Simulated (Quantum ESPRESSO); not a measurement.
**Parameter sweep on Co (P6_3/mmc, 2 atoms in the cell)**

```yaml
crystal:
  lattice:
    - [2.47200, 0.00000, 0.00000]
    - [-1.23600, 2.14081, 0.00000]
    - [0.00000, 0.00000, 4.02114]
  atoms:
    - { symbol: Co, position: [0.33333, 0.66667, 0.25000], spin: 3.0 }
    - { symbol: Co, position: [0.66667, 0.33333, 0.75000], spin: 3.0 }
```
(The spins are starting values, not results.)

Base run A: PBE, SSSP 1.1.2 efficiency (PBE) pseudopotentials in Quantum ESPRESSO, self-consistent single point.

Its settings: ecutwfc = 50 Ry; ecutrho = 400 Ry; occupations = smearing; smearing = cold; degauss = 0.019992 Ry; nspin = 2; potentials = {Co: Co_pbe_v1.2.uspp.F.UPF}; K_POINTS = automatic 10 10 6 0 0 0; conv_thr = 1e-10 Ry; mixing_beta = 0.3.

The starting cell comes from a database of computed structures (which also holds hypothetical and non-ambient phases and stackings), without a prior relaxation at this level. The magnetic order is the one reached from the typed start; others were not searched systematically. In the base run, with a pressure of about 5 GPa the cell is away from its equilibrium volume at this level.

ΔF is the free energy per atom less that of run A. A dash stands where no value is listed. Run B has no spin. Run F uses the same pseudopotential file under two labels, so it shares the energy zero of run A, but its ΔF is not listed. 

```json
[
 {"run": "A", "change": "base", "ΔF (meV/atom)": "0.00", "pressure (GPa)": "4.78", "size of the net moment (μB/atom)": "1.68", "k-points": "56"},
 {"run": "B", "change": "nspin: 2 → default", "ΔF (meV/atom)": "257.6", "pressure (GPa)": "-8.31", "size of the net moment (μB/atom)": "–", "k-points": "56"},
 {"run": "C", "change": "parallel starting moments (0.15 0.15 μB)", "ΔF (meV/atom)": "257.6", "pressure (GPa)": "-8.29", "size of the net moment (μB/atom)": "0.00", "k-points": "56"},
 {"run": "D", "change": "parallel starting moments (0.75 0.75 μB)", "ΔF (meV/atom)": "0.00", "pressure (GPa)": "4.79", "size of the net moment (μB/atom)": "1.68", "k-points": "56"},
 {"run": "E", "change": "parallel starting moments (4.5 4.5 μB)", "ΔF (meV/atom)": "0.00", "pressure (GPa)": "4.77", "size of the net moment (μB/atom)": "1.68", "k-points": "56"},
 {"run": "F", "change": "opposed starting moments (3 -3 μB); pseudopotentials: {Co: Co_pbe_v1.2.uspp.F.UPF} → {Co1: Co_pbe_v1.2.uspp.F.UPF, Co2: Co_pbe_v1.2.uspp.F.UPF}", "ΔF (meV/atom)": "–", "pressure (GPa)": "-1.55", "size of the net moment (μB/atom)": "0.00", "k-points": "56"},
 {"run": "G", "change": "non-collinear run, moments along x (3 3 μB); nspin: 2 → default; noncolin: default → true; angle1(1): default → 90; angle2(1): default → 0", "ΔF (meV/atom)": "0.00", "pressure (GPa)": "4.78", "size of the net moment (μB/atom)": "1.68", "k-points": "124"}
]
```

Lowest of the runs with a listed ΔF: A, D, E, G, 258 meV/atom below the non-magnetic runs B and C. Run F, started with opposed moments, is not ranked here and could lie between them. Site moments in the lowest, ferromagnetic state (run A): Co 1.76, Co 1.76 μB. States that were not tried could lie lower.

Runs C lost their moments and ended non-magnetic.
